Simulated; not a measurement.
Base system: Lu in the hcp (Mg type) structure (space group P6_3/mmc, No. 194; a = 3.5062 Å, c = 5.4820 Å; relaxed with 0.1 eV smearing). Axes: x lies along a and z along c of the hexagonal cell.

Computed with DFT with PBE, PAW potentials and a 420 eV plane-wave cutoff, no SOC.

Strains are applied to the cell and any free atomic positions relax.

One change was made to it. Results:

```tsv
quantity	base	after
pressure (mean of the normal stresses, compression positive)	0.0 GPa	-0.7 GPa
energy relative to the base (free energy F)	0 meV/atom	+1.8 meV/atom
```

Question: What was done to the base?
A. uniaxial strain ε_xx = −3.00 %
B. uniaxial strain ε_xx = +1.50 %
C. uniaxial strain ε_xx = +2.50 %
D. uniaxial strain ε_xx = +2.00 %

Answer: B, uniaxial strain ε_xx = +1.50 %. For comparison, the energy relative to the base in the other runs: uniaxial strain ε_xx = +2.50 % gives +4.8 meV/atom; uniaxial strain ε_xx = +2.00 % gives +3.1 meV/atom; uniaxial strain ε_xx = −3.00 % gives +7.9 meV/atom.

Whether these cells are dynamically stable was not tested.
